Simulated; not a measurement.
Consider this model of amorphous Al28O42Ti. The frame is taken from the quench, at a set temperature of 300 K (mean kinetic temperature of the stretch 330 K), run with the CHGNet potential and a short-range wall. O atoms were pushed apart under 1.9 Å during the dynamics, to hinder bonds among them. The volume is set by the preparation, not predicted. It is a model cell: composition and starting density were chosen by hand, and all elements were melted together. Formal charges leave 4 electrons over. Levels lie close to the Fermi energy in this frame, and no moments were tried. The stretch lasted under a few ps.

```
Al28TiO42
1.0
    9.19228     0.00000     0.00000
    0.00000     9.19228     0.00000
    0.00000     0.00000     9.19228
Al O Ti
28 42 1
Direct
  0.08720   0.72110   0.47537
  0.88199   0.65781   0.72548
  0.15983   0.05198   0.55873
  0.54753   0.35489   0.57598
  0.46512   0.50750   0.91095
  0.03626   0.44917   0.20923
  0.29866   0.26129   0.09881
  0.06991   0.57228   0.91065
  0.77589   0.26195   0.28092
  0.87124   0.12761   0.73613
  0.83632   0.97156   0.46355
  0.55976   0.04867   0.57741
  0.91052   0.75424   0.20092
  0.07957   0.91870   0.91707
  0.05124   0.37353   0.57708
  0.37316   0.83836   0.47324
  0.79282   0.51847   0.43217
  0.72332   0.89609   0.92476
  0.55430   0.18518   0.87111
  0.78889   0.39798   0.96543
  0.15970   0.24375   0.84676
  0.30123   0.22886   0.39274
  0.27457   0.77064   0.16642
  0.35921   0.53549   0.33228
  0.62080   0.64525   0.14484
  0.03576   0.07056   0.19929
  0.50852   0.02239   0.28659
  0.38379   0.89170   0.84261
  0.43552   0.65533   0.47858
  0.43283   0.61488   0.17056
  0.47049   0.88179   0.65056
  0.43138   0.30083   0.95118
  0.95967   0.38959   0.38690
  0.20365   0.04586   0.78293
  0.19873   0.65525   0.31359
  0.89682   0.50702   0.84837
  0.19747   0.26592   0.55907
  0.73087   0.76488   0.79300
  0.99426   0.28218   0.74093
  0.73046   0.79845   0.09544
  0.97814   0.03628   0.59211
  0.39858   0.86594   0.27727
  0.15097   0.09827   0.34619
  0.38983   0.06618   0.48166
  0.73003   0.08384   0.61286
  0.04198   0.57979   0.59164
  0.89254   0.98913   0.87843
  0.77191   0.63736   0.57394
  0.69719   0.35141   0.44389
  0.64174   0.51526   0.00470
  0.86757   0.09438   0.30379
  0.64288   0.93664   0.41301
  0.52240   0.47704   0.71906
  0.20489   0.43696   0.88885
  0.14300   0.17036   0.04587
  0.23143   0.38920   0.23439
  0.26345   0.87378   0.99162
  0.04222   0.74424   0.83178
  0.02767   0.88753   0.12271
  0.74285   0.23547   0.87078
  0.76512   0.59842   0.25626
  0.03257   0.60371   0.10907
  0.55224   0.99116   0.90747
  0.20017   0.85661   0.55516
  0.93145   0.81211   0.38744
  0.41371   0.38631   0.44223
  0.40328   0.17583   0.22932
  0.89110   0.34435   0.13115
  0.49550   0.20085   0.68797
  0.43661   0.70393   0.85595
  0.56447   0.68512   0.66942
```

Level of theory: PBE, scalar-relativistic without spin-orbit coupling (plane waves to 420 eV, PAW). Sampling: the zone centre alone; Fermi-Dirac width 0.02 eV; no spin polarisation. One k-point is coarse where levels lie close to the Fermi energy, as here: forces can move by some tenths of an eV/Å on a denser mesh.

### Question
What static pressure (without the ions' kinetic part) does the frame have on this sampling and cutoff?

### Answer
3.47 GPa

### Question
Give the DFT forces beside those of the CHGNet potential, and the mean absolute difference of the components.

### Answer

| atom | Fx | Fy | Fz | Fx CHGNet | Fy CHGNet | Fz CHGNet |
|---|---|---|---|---|---|---|
| Al1 | 0.60 | 0.69 | -0.92 | 0.45 | 0.67 | -0.77 |
| Al2 | 0.76 | 0.73 | 0.98 | 0.58 | 0.59 | 0.51 |
| Al3 | 1.08 | 0.47 | 0.07 | 1.25 | 0.39 | 0.03 |
| Al4 | -1.02 | 0.22 | 0.07 | -0.91 | -0.15 | -0.04 |
| Al5 | -0.92 | 0.00 | -1.12 | -0.29 | 0.01 | -0.85 |
| Al6 | 0.95 | -1.87 | 1.79 | 0.76 | -1.51 | 1.61 |
| Al7 | 1.92 | 1.07 | 0.38 | 1.32 | 0.88 | -0.01 |
| Al8 | 0.59 | -0.07 | 1.10 | 0.32 | -0.23 | 0.90 |
| Al9 | -0.42 | -1.00 | -0.39 | 0.38 | 0.49 | 0.15 |
| Al10 | -0.28 | -0.06 | 0.49 | -0.16 | -0.11 | 0.43 |
| Al11 | -0.47 | 1.36 | -0.36 | -0.53 | 0.99 | -0.02 |
| Al12 | -2.76 | -1.59 | 0.12 | -2.50 | -1.14 | 0.02 |
| Al13 | -1.74 | -0.81 | -1.19 | -1.41 | -0.74 | -0.85 |
| Al14 | -0.10 | -0.38 | -0.15 | -0.09 | -0.17 | -0.16 |
| Al15 | -1.14 | 1.80 | -0.68 | -1.25 | 1.68 | -0.53 |
| Al16 | 0.95 | 0.17 | 0.27 | 0.81 | 0.12 | 0.37 |
| Al17 | 0.54 | -0.03 | -1.23 | 0.44 | -0.24 | -0.98 |
| Al18 | 0.55 | 0.08 | 0.88 | 0.40 | 0.10 | 0.74 |
| Al19 | 1.13 | -0.64 | -0.64 | 0.84 | -0.72 | -0.85 |
| Al20 | 0.61 | -0.41 | 0.04 | 0.47 | -0.24 | -0.14 |
| Al21 | -0.03 | -0.33 | -0.59 | -0.09 | -0.42 | -0.38 |
| Al22 | -0.07 | 0.22 | -0.52 | -0.03 | 0.23 | 0.04 |
| Al23 | 0.34 | -0.03 | -1.18 | 0.56 | 0.08 | -0.86 |
| Al24 | 0.00 | -0.19 | 1.35 | 0.10 | -0.13 | 1.18 |
| Al25 | 0.47 | 0.30 | -0.41 | 0.09 | 0.27 | -0.37 |
| Al26 | 0.05 | 0.09 | 0.56 | -0.08 | 0.03 | 0.14 |
| Al27 | 1.11 | 1.11 | -0.31 | 0.34 | 0.08 | 0.10 |
| Al28 | 0.76 | -0.08 | -0.49 | 0.81 | 0.19 | -0.42 |
| O29 | 0.50 | 0.52 | 0.62 | 0.25 | 0.42 | 0.31 |
| O30 | -0.15 | 0.00 | -0.95 | -0.37 | 0.18 | -0.94 |
| O31 | -0.18 | 0.23 | 0.51 | -0.17 | 0.37 | 0.38 |
| O32 | -1.12 | 0.73 | 1.64 | -0.86 | 0.77 | 1.42 |
| O33 | -0.14 | 1.31 | 1.16 | -0.08 | 0.75 | 0.75 |
| O34 | 0.02 | 0.32 | 0.12 | -0.06 | 0.12 | 0.14 |
| O35 | -1.09 | 1.09 | 1.60 | -0.94 | 0.87 | 1.17 |
| O36 | -0.13 | 0.42 | 0.46 | -0.01 | 0.34 | 0.51 |
| O37 | 0.78 | -1.63 | 0.04 | 0.63 | -1.54 | 0.14 |
| O38 | -0.46 | -0.66 | -0.87 | -0.10 | -0.47 | -0.36 |
| O39 | 0.14 | -0.78 | 0.14 | 0.34 | -0.45 | 0.20 |
| O40 | 0.45 | 1.14 | -0.40 | 0.53 | 0.88 | -0.38 |
| O41 | -1.23 | -0.63 | -0.31 | -1.12 | -0.38 | -0.29 |
| O42 | -0.63 | 0.65 | -0.15 | -0.79 | 0.33 | -0.12 |
| O43 | 0.43 | -0.18 | 0.72 | 0.35 | -0.10 | 0.72 |
| O44 | -0.07 | -0.33 | -1.25 | -0.22 | -0.36 | -1.20 |
| O45 | 2.97 | 0.16 | 0.63 | 2.71 | 0.21 | 0.61 |
| O46 | -0.12 | -1.45 | 0.55 | -0.13 | -1.23 | 0.55 |
| O47 | 0.32 | 0.69 | 0.41 | 0.29 | 0.55 | 0.25 |
| O48 | -1.70 | -0.57 | -0.60 | -1.31 | -0.60 | -0.70 |
| O49 | -0.31 | 0.24 | 0.96 | -0.17 | 0.04 | 0.37 |
| O50 | -0.77 | -0.59 | -0.54 | -0.69 | -0.56 | -0.45 |
| O51 | 0.72 | -0.30 | -0.34 | 0.39 | -0.31 | -0.31 |
| O52 | -0.96 | 0.43 | 0.10 | -0.68 | 0.69 | -0.19 |
| O53 | 0.66 | 1.12 | 0.69 | 0.35 | 0.56 | 0.73 |
| O54 | -0.01 | -0.47 | 0.16 | -0.32 | -0.20 | 0.11 |
| O55 | -1.51 | -0.55 | -0.90 | -0.98 | -0.20 | -0.67 |
| O56 | -0.86 | 0.09 | -0.26 | -0.69 | -0.04 | -0.26 |
| O57 | -0.26 | -0.46 | 1.12 | -0.31 | -0.58 | 1.17 |
| O58 | -0.23 | 0.10 | -0.39 | -0.15 | 0.03 | -0.17 |
| O59 | 0.43 | 1.37 | -0.22 | 0.35 | 1.11 | -0.18 |
| O60 | -0.76 | 0.37 | 0.12 | -0.50 | 0.26 | 0.21 |
| O61 | 1.18 | -0.55 | 2.22 | 1.27 | -0.30 | 1.86 |
| O62 | -0.63 | 1.54 | -1.45 | -0.44 | 1.34 | -1.48 |
| O63 | -0.51 | 0.62 | 0.11 | -0.48 | 0.40 | 0.09 |
| O64 | -0.46 | -0.58 | -1.00 | -0.49 | -0.46 | -0.83 |
| O65 | 0.87 | -0.58 | 0.43 | 0.72 | -0.48 | 0.20 |
| O66 | -0.01 | -0.65 | -0.56 | 0.05 | -0.61 | -0.48 |
| O67 | 0.39 | -0.58 | -0.53 | 0.94 | -0.45 | -0.34 |
| O68 | -0.74 | -0.33 | -1.03 | -0.82 | -0.37 | -0.92 |
| O69 | 0.65 | 0.04 | -0.46 | 0.63 | 0.14 | -0.22 |
| O70 | 0.86 | -1.55 | -0.30 | 0.24 | -1.31 | 0.01 |
| Ti71 | 0.18 | -0.57 | 0.09 | 0.26 | -0.35 | -0.40 |
(forces in eV/Å)
Mean absolute difference 0.193 eV/Å against an r.m.s. DFT component of 0.82 eV/Å.
